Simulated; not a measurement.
# A computed series for K: response to strain

Start from K in the bcc (W type) structure (space group Im-3m, No. 229; relaxed with 0.1 eV smearing).

```
K
1.0
   -2.64404     2.64404     2.64404
    2.64404    -2.64404     2.64404
    2.64404     2.64404    -2.64404
K
1
Direct
  0.00000   0.00000   0.00000
```

Cartesian axes are those of the cell as printed.

Strains are applied to the cell and any free atomic positions relax; under biaxial strain the out-of-plane vector relaxes too.

Calculations: PBE, spin-orbit coupling left out.

Candidates:
(a) biaxial strain −3.00 %, plane normal [001], relaxed out of plane
(b) biaxial strain +1.50 %, plane normal [001], relaxed out of plane
(c) biaxial strain −1.00 %, plane normal [001], relaxed out of plane

Order them by out-of-plane strain, highest first.

(a) biaxial strain −3.00 %, plane normal [001], relaxed out of plane (+5.96 %), (c) biaxial strain −1.00 %, plane normal [001], relaxed out of plane (+1.79 %), (b) biaxial strain +1.50 %, plane normal [001], relaxed out of plane (-2.32 %)

No phonon test of stability was made.
